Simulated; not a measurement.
Start from Lu in the hcp (Mg type) structure (space group P6_3/mmc, No. 194; relaxed with 0.1 eV smearing).

```
CELL_PARAMETERS angstrom
      3.50615     0.00000     0.00000
     -1.75307     3.03641     0.00000
      0.00000     0.00000     5.48207
ATOMIC_POSITIONS crystal
  Lu 0.33333 0.66667 0.75000
  Lu 0.66667 0.33333 0.25000
```

Cartesian axes are those of the cell as printed.

Method: PBE, PAW, 420 eV (no spin-orbit coupling), earlier PAW set.

The change: the cell is stretched by 1.05 % along z with no lateral relaxation, atoms relaxed at fixed cell.

Problem. Predict the stress tensor and what it implies for the stiffness.

Solution. Stress of the strained cell less that of the base (GPa, compression positive):
```
   -0.2     0.0     0.0
    0.0    -0.2     0.0
    0.0     0.0    -0.9
```

Then −Δσ_ii/ε with ε = 0.0105 gives relaxed-ion elastic constants: C33 ≈ 88 GPa.

Whether these cells are dynamically stable was not tested.
